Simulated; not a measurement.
Consider a periodic stack without vacuum, TiAl (1 0 1) on corundum (0 0 1), one O vacancy in the substrate at each interface (film strained to the substrate, faces as cut): substrate slab Al24O34, film Ti12Al12, surface cells [[-1, 1], [-1, -1]] and [[3, 0], [0, 1]], film strained by -2.9 and -1.7 %, faces Al/Al and AlTi/AlTi as cut (like faces can put a slab off its formula). Its start:

```
CELL_PARAMETERS angstrom
      8.32900     0.00000    -0.01456
      0.00000     4.80875    -0.00107
     -0.39031    -0.60660    24.59874
ATOMIC_POSITIONS crystal
  Al 0.50724 0.51358 0.12925
  Al 0.98916 0.01587 0.13749
  Al 0.37169 0.96564 0.04465
  Al 0.84188 0.51084 0.05545
  Al 0.66985 0.01610 0.11842
  Al 0.17204 0.54972 0.12185
  Al 0.34255 0.03056 0.20538
  Al 0.83730 0.52300 0.20747
  O  0.66641 0.67291 0.08636
  O  0.50408 0.18735 0.08491
  O  0.00807 0.71055 0.08770
  O  0.51905 0.86418 0.17343
  O  0.02108 0.36792 0.17348
  O  0.82405 0.86808 0.17592
  O  0.32227 0.37293 0.17126
  O  0.66986 0.32620 0.17369
  O  0.16848 0.84397 0.17395
  O  0.85086 0.17547 0.08856
  O  0.34232 0.66427 0.08546
  Al 0.34579 0.03948 0.31546
  Al 0.84634 0.53868 0.31618
  Al 0.67264 0.02612 0.22693
  Al 0.17503 0.52861 0.22799
  Al 0.51178 0.53729 0.29581
  Al 0.01210 0.03659 0.29670
  Al 0.68521 0.05033 0.38455
  Al 0.18307 0.54925 0.38458
  O  0.49472 0.18623 0.26177
  O  0.99661 0.68411 0.26240
  O  0.34291 0.72681 0.26192
  O  0.84322 0.22647 0.26231
  O  0.36188 0.39079 0.35068
  O  0.86314 0.88953 0.35086
  O  0.66711 0.39101 0.35000
  O  0.16740 0.89072 0.35051
  O  0.51456 0.85028 0.35056
  O  0.01484 0.34994 0.35113
  O  0.19073 0.18723 0.26231
  O  0.69042 0.68552 0.26260
  Al 0.68228 0.05088 0.49132
  Al 0.18700 0.52374 0.49153
  Al 0.51947 0.55112 0.40446
  Al 0.01550 0.04853 0.40665
  Al 0.36591 0.05564 0.47502
  Al 0.85679 0.57415 0.48167
  Al 0.51425 0.56245 0.55920
  Al 0.89613 0.20251 0.56955
  O  0.83767 0.21291 0.43884
  O  0.33611 0.70606 0.43898
  O  0.68779 0.74454 0.43870
  O  0.18823 0.23254 0.43946
  O  0.70380 0.38466 0.53112
  O  0.50476 0.88958 0.52331
  O  0.01503 0.42683 0.52777
  O  0.35208 0.36021 0.52522
  O  0.84537 0.89305 0.52827
  O  0.53469 0.20717 0.43765
  O  0.03637 0.70771 0.44140
  Ti 0.28249 0.43676 0.66679
  Ti 0.61459 0.43783 0.66153
  Ti 0.94843 0.42956 0.67016
  Al 0.11243 0.93392 0.65958
  Al 0.44507 0.93898 0.65848
  Al 0.78027 0.93372 0.66196
  Ti 0.28347 0.12182 0.75662
  Ti 0.61682 0.13417 0.75459
  Ti 0.95223 0.11498 0.75989
  Al 0.11900 0.62472 0.76170
  Al 0.45197 0.63361 0.75797
  Al 0.78403 0.62822 0.75982
  Ti 0.28907 0.82147 0.85655
  Ti 0.62422 0.83188 0.85309
  Ti 0.95731 0.81570 0.85921
  Al 0.12421 0.31403 0.85645
  Al 0.45539 0.32624 0.85188
  Al 0.79147 0.31946 0.85399
  Ti 0.29939 0.51598 0.95050
  Ti 0.63225 0.52531 0.94513
  Ti 0.96394 0.51044 0.95186
  Al 0.13221 0.01111 0.95608
  Al 0.46894 0.01905 0.94572
  Al 0.79772 0.01589 0.95301
```

The start was prepared with a machine-learned potential, and the result is one local minimum, with the in-plane cell held and forces under 0.04 eV/Å; the film can end far from its bulk form.

Level of theory: PBE (plane waves to 420 eV, PAW). Spin–orbit coupling is left out; the runs are not spin-polarised; PBE gaps are too small against experiment. Its k-point mesh 3×6×1, Fermi–Dirac width 0.05 eV.

### Question
Predict the relaxed interface.

### Answer
* **interface area**: 40.1 Å²
* **period**: 24.49 Å
* **gaps between the outermost planes at the two interfaces**: 2.09 and 2.09 Å
* **Al–Ti contacts across the interfaces within 1.22 times the sum of covalent radii**: 8, mean 2.98 Å
* **Al–Al contacts across the interfaces within 1.22 times the sum of covalent radii**: 4, mean 2.81 Å
